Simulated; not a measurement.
# Several settings converged on KF (Fm-3m, 2 atoms in the cell)

```
CELL_PARAMETERS angstrom
      0.00000     2.68838     2.68838
      2.68838     0.00000     2.68838
      2.68838     2.68838     0.00000
ATOMIC_POSITIONS crystal
  K  0.00000 0.00000 0.00000
  F  0.50000 0.50000 0.50000
```

Base method: PBE (plane waves, PAW).

Base settings: basis.ecutwfc = 30.9 Ry; kpoints.mp_grid.grid = 8 8 8; hamiltonian.xc = pbe; hamiltonian.pseudopotentials = {kind: paw} (the program's default PAW files); scf.occupations.method = fermi_dirac; scf.occupations.width = 0.0037 Ry.

The count of work is k-points × plane waves × bands × iterations; it is no time. Core times come from one kind of shared machine, to one figure; runs under 30 s give none.

**Zone-centre phonons against the cutoff**

In this ladder: scf.occupations.method = fixed; scf.occupations.width = default; phonons.method = dfpt; phonons.dielectric = true; phonons.rigid_motions = translations.

The mesh stays at the base's, so the ladder's end is converged at best in this setting alone.

Frequencies are those of the unrelaxed cell, without the LO-TO term of polar crystals.

Only quantities that move along the ladder and can be compared are tabulated.

ε∞ and Born charges come from denser meshes that the program picks itself.

```csv
basis.ecutwfc,highest zone-centre frequency (cm⁻¹),largest Born charge (mean of the diagonal) (e)
15.4 Ry,156.9,1.099
18.4 Ry,217.6,1.143
21.7 Ry,162.6,1.136
26.1 Ry,175.2,1.135
30.9 Ry,175.4,1.136
37.1 Ry,175.4,1.136
46.3 Ry,175.4,1.136
```

Coarsest basis.ecutwfc that holds the highest zone-centre frequency within 2 cm⁻¹ of the last step, with all finer ones: 26.1 Ry; the step before is off by 13 cm⁻¹.

Coarsest basis.ecutwfc that holds the largest Born charge (mean of the diagonal) within 0.02 e of the last step, with all finer ones: 18.4 Ry; the step before is off by 0.037 e.

**The force threshold of a relaxation**

On KF (I4mm, 2 atoms in the cell): one atom moved by 0.15 angstrom.

In this ladder: relax = atoms.

The mesh stays at the base's, so the ladder's end is converged at best in this setting alone.

Only quantities that move along the ladder and can be compared are tabulated.

| relax.f_tol | free energy less the last step's (meV/atom) | largest force left (eV/Å) | relaxation steps |
|---|---|---|---|
| 0.2 eV/Å | 1.01 | 0.0773 | 2 |
| 0.1 eV/Å | 1.01 | 0.0773 | 2 |
| 0.05 eV/Å | 0.00 | 0.0026 | 3 |
| 0.03 eV/Å | 0.00 | 0.0026 | 3 |
| 0.02 eV/Å | 0.00 | 0.0026 | 3 |
| 0.01 eV/Å | 0.00 | 0.0026 | 4 |
| 0.005 eV/Å | 0.00 | 0.0026 | 4 |
| 0.002 eV/Å | 0.00 | 0.0001 | 5 |
| 0.001 eV/Å | 0.00 | 0.0001 | 5 |

Coarsest relax.f_tol that holds the free energy within 0.1 meV/atom of the last step, with all finer ones: 0.05 eV/Å; the step before is off by 1.0 meV/atom.

Coarsest relax.f_tol that holds the largest force left within 0.02 eV/Å of the last step, with all finer ones: 0.05 eV/Å; the step before is off by 0.077 eV/Å.

Two neighbours can agree and both be off: 0.2 eV/Å and 0.1 eV/Å differ by 0.00 meV/atom in the free energy, yet lie about 1.0 meV/atom from the last step.

**The size of a vacancy's supercell**

On KF (Fm-3m, 8 atoms in the cell), and larger cells.

Steps: 2 x 2 x 1 supercell, one K atom taken out, nothing relaxed; 2 x 2 x 2 supercell, one K atom taken out, nothing relaxed; and so on, with the mesh thinned in proportion. Taking out a neutral K atom leaves an odd number of electrons, with a hole in the fluorine 2p bands. No starting moments are set, so a spin-polarised state may lie lower.

Only quantities that move along the ladder and can be compared are tabulated.

| atoms | energy of the cell with the vacancy less the whole one (holds the removed atom on the program's zero: only its change counts) (eV) | count of work / last | core time / last (rough) |
|---|---|---|---|
| 8 | 1543.938 | 0.18 | – |
| 16 | 1543.756 | 0.18 | – |
| 24 | 1543.758 | 0.85 | 1.0 |
| 36 | 1543.754 | 1.6 | 2 |
| 54 | 1543.751 | 1.0 | 1 |

Smallest size that holds the energy of the cell with the vacancy less the whole one (holds the removed atom on the program's zero: only its change counts) within 0.1 eV of the last step, with all finer ones: 16, at 0.18 of the last step's count of work; the step before is off by 0.19 eV.

On the base run: the starting cell has typed, rounded lattice constants, without a prior relaxation at this level. Its lattice was rescaled by up to half a per cent.

Left out of this page: 1 run of the series outside the window shown, repeating another row's setting, or not comparable.

Keys are those of the program.
